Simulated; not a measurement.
AgCl: biaxial strain +2.50 %, plane normal [001], relaxed out of plane

The parent structure is AgCl in the rock salt structure (space group Fm-3m, No. 225; a = 5.611 Å). Axes: x, y, z lie along the cube axes.

Now apply this change: tensile biaxial strain of 2.50 % in the plane normal to [001], as in epitaxy on a mismatched substrate; the out-of-plane cell vector and the atoms relax.

All numbers come from PBE/PAW, without spin-orbit coupling. Γ-centred 10×10×10 mesh, Fermi–Dirac width 0.05 eV.

```json
[
 {"quantity": "volume per atom", "base": "22.09 Å³", "changed": "22.48 Å³", "shift": "+0.39 Å³"},
 {"quantity": "space group", "base": "Fm-3m (No. 225)", "changed": "I4/mmm (No. 139)", "shift": "–"},
 {"quantity": "shortest interatomic distance", "base": "2.806 Å", "changed": "2.718 Å", "shift": "-0.088 Å"},
 {"quantity": "energy relative to the base (free energy F)", "base": "0 meV/atom", "changed": "+2.6 meV/atom", "shift": "+2.6 meV/atom"},
 {"quantity": "pressure (mean of the normal stresses, compression positive)", "base": "0.00 GPa", "changed": "-0.46 GPa", "shift": "-0.46 GPa"},
 {"quantity": "band gap", "base": "0.92 eV", "changed": "0.80 eV", "shift": "-0.126 eV"},
 {"quantity": "gap character", "base": "–", "changed": "indirect, N → Γ", "shift": "–"},
 {"quantity": "smallest direct gap", "base": "2.88 eV", "changed": "2.85 eV", "shift": "-0.037 eV"},
 {"quantity": "electron mass", "base": "0.27 mₑ (at Γ)", "changed": "0.25 mₑ out of plane, 0.29 mₑ in plane (at Γ)", "shift": "–"},
 {"quantity": "out-of-plane strain", "base": "–", "changed": "-3.13 %", "shift": "–"},
 {"quantity": "ratio −ε⊥/ε∥", "base": "–", "changed": "1.25", "shift": "–"}
]
```

Cost of the whole job for the changed cell (relaxation, final SCF and bands): about 15 core-seconds (a rough figure).

Masses are band curvatures over ±0.01 Å⁻¹ around the edge. Whether these cells are dynamically stable was not tested. Labels are those of the standard path for the cell's own space group.
